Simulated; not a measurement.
# NaCl with two functionals, uniaxial stress, 0.5 GPa compression along z

Base system: NaCl in the rock salt structure (space group Fm-3m, No. 225; a = 5.6955 Å). Axes: x, y, z lie along the cube axes.

(Cell as relaxed with PBE.)

Levels (PAW): PBE (420 eV, without spin-orbit coupling); r2SCAN (500 eV, scalar-relativistic without spin-orbit coupling).

Each level relaxes its own structure.

```json
[
 {"base": "volume per atom", "PBE": "23.09 Å³", "r2SCAN": "22.04 Å³"},
 {"base": "lattice parameter a", "PBE": "5.696 Å", "r2SCAN": "5.608 Å"},
 {"base": "band gap", "PBE": "5.00 eV", "r2SCAN": "5.97 eV"}
]
```

It is then changed as follows: uniaxial stress, 0.5 GPa compression along z; all other stress components relax to zero.

| quantity | PBE | r2SCAN |
|---|---|---|
| band gap | 5.02 eV | (withheld) |
| energy relative to the base (free energy F) | +0.4 meV/atom | (withheld) |
| shift of the gap caused by the change | +0.02 eV | (withheld) |
| strain response (xx, yy, zz) | (+0.23, +0.23, −1.09) % | (withheld) |

Given the PBE results, estimate those of r2SCAN.


- band gap, r2SCAN: 5.99 eV
- energy relative to the base (free energy F), r2SCAN: +0.3 meV/atom
- shift of the gap caused by the change, r2SCAN: +0.02 eV
- strain response (xx, yy, zz), r2SCAN: (+0.15, +0.15, −0.85) %

PBE's band gap lies 0.975 eV below r2SCAN's; the two agree on the shift of the gap caused by the change. Neither level is exact; r2SCAN is the comparison here, not a measurement.

Beyond what the load breaks, stability against distortions was not tested.
